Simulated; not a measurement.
```yaml
crystal:
  lattice:
    - [3.89433, 0.00054, -0.00512]
    - [3.89410, 5.50657, 0.12163]
    - [0.29320, -0.32330, 25.82586]
  atoms:
    - { symbol: Ga, position: [0.77321, 0.00200, 0.10364] }
    - { symbol: Ga, position: [0.73980, 0.51338, 0.03260] }
    - { symbol: Ga, position: [0.76711, 0.99609, 0.25428] }
    - { symbol: Ga, position: [0.76732, 0.49925, 0.17972] }
    - { symbol: Ga, position: [0.76321, 0.99050, 0.40589] }
    - { symbol: Ga, position: [0.76674, 0.49166, 0.32975] }
    - { symbol: Ga, position: [0.65009, 0.87500, 0.53774] }
    - { symbol: Ga, position: [0.79097, 0.50115, 0.48410] }
    - { symbol: P, position: [0.51082, 0.26387, 0.02977] }
    - { symbol: P, position: [0.51747, 0.76033, 0.10505] }
    - { symbol: P, position: [0.51547, 0.25169, 0.17801] }
    - { symbol: P, position: [0.51676, 0.74653, 0.25385] }
    - { symbol: P, position: [0.51679, 0.24181, 0.32919] }
    - { symbol: P, position: [0.51593, 0.73536, 0.40442] }
    - { symbol: P, position: [0.53691, 0.22181, 0.48406] }
    - { symbol: P, position: [0.11058, 0.91019, 0.59469] }
    - { symbol: K, position: [0.60875, 0.90650, 0.69163] }
    - { symbol: Ta, position: [0.60599, 0.40964, 0.68816] }
    - { symbol: O, position: [0.87294, 0.13525, 0.63400] }
    - { symbol: O, position: [0.35491, 0.67631, 0.63345] }
    - { symbol: O, position: [0.11374, 0.40209, 0.68634] }
    - { symbol: K, position: [0.10606, 0.40184, 0.80018] }
    - { symbol: Ta, position: [0.10143, 0.90716, 0.80144] }
    - { symbol: O, position: [0.36367, 0.64822, 0.74319] }
    - { symbol: O, position: [0.85663, 0.15558, 0.74452] }
    - { symbol: O, position: [0.61439, 0.89424, 0.79858] }
    - { symbol: K, position: [0.60746, 0.89785, 0.91975] }
    - { symbol: Ta, position: [0.59568, 0.40653, 0.91204] }
    - { symbol: O, position: [0.87810, 0.13462, 0.85770] }
    - { symbol: O, position: [0.34987, 0.64621, 0.85618] }
    - { symbol: O, position: [0.11695, 0.38420, 0.90733] }
    - { symbol: O, position: [0.43637, 0.63056, 0.96759] }
    - { symbol: O, position: [0.75120, 0.15904, 0.97398] }
```

The first 16 atoms are the substrate (GaP-zb), the rest the film (KTaO3-c).

All values below come from PBE (plane waves to 420 eV, PAW). No spin–orbit coupling; PBE gaps are too small against experiment. Its k-point mesh 7×4×1, Fermi–Dirac width 0.05 eV.

Describe the bonding at the interfaces and give the slope of the mean potential energy in the substrate.

A periodic stack without vacuum, cubic KTaO3 (1 1 0) on zinc-blende GaP (1 1 0) (film strained to the substrate, started from cuts of the bulks and a machine-learned relaxation; slabs Ga8P8 and K3Ta3O11, which can lie off the formulas): substrate slab Ga8P8, film K3Ta3O11, surface cells [[0, -1], [1, -1]] and [[1, 0], [1, 1]], film strained by -3.2 and -3.2 %, outermost planes GaP/GaP and O/O as cut, which need not be the usual terminations and can put a slab off its formula.
| Item | Result |
|---|---|
| interface area | 21.4 Å² |
| period | 25.83 Å |
| heights between the nearest atoms of the two slabs at the two interfaces | 1.00 and 1.44 Å |
| O–P contacts across the interfaces within 1.22 times the sum of covalent radii | 3, mean 1.63 Å |
| K–P contacts across the interfaces within 1.22 times the sum of covalent radii | 3, mean 3.34 Å |
| Ga–O contacts across the interfaces within 1.22 times the sum of covalent radii | 1, mean 1.94 Å |
| Ga–K contacts across the interfaces within 1.22 times the sum of covalent radii | 1, mean 3.71 Å |
| spin-polarised check at this geometry | falls back to no moment |
| slope of the mean potential energy in the substrate | +10.6 MV/cm × e |
